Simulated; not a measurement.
# Response to strain in Li2S

The reference is Li2S in the anti-fluorite structure (space group Fm-3m, No. 225; a = 5.706 Å). Axes: x, y, z lie along the cube axes.

Strains are applied to the cell and any free atomic positions relax; under biaxial strain the out-of-plane vector relaxes too.

Computed with PBE/PAW, spin-orbit coupling left out.

Notes on the quantities. energy relative to the base: free energy F.

```csv
"biaxial strain, plane normal [111], relaxed out of plane (%)",energy relative to the base (meV/atom)
0,0.0
0.42,0.2
0.83,0.6
1.25,?
1.67,2.5
2.08,3.8
2.5,5.4
```

Problem. Fit ΔE = Aε² + Bε³ (ε in %) to the rows shown and predict the withheld row.

Solution. Least squares on the printed values gives A = 0.948 and B = -0.034 meV/atom (largest residual 0.0 meV/atom); this predicts 1.4 meV/atom, and the run gives 1.4 meV/atom, in agreement.

No phonon test of stability was made.
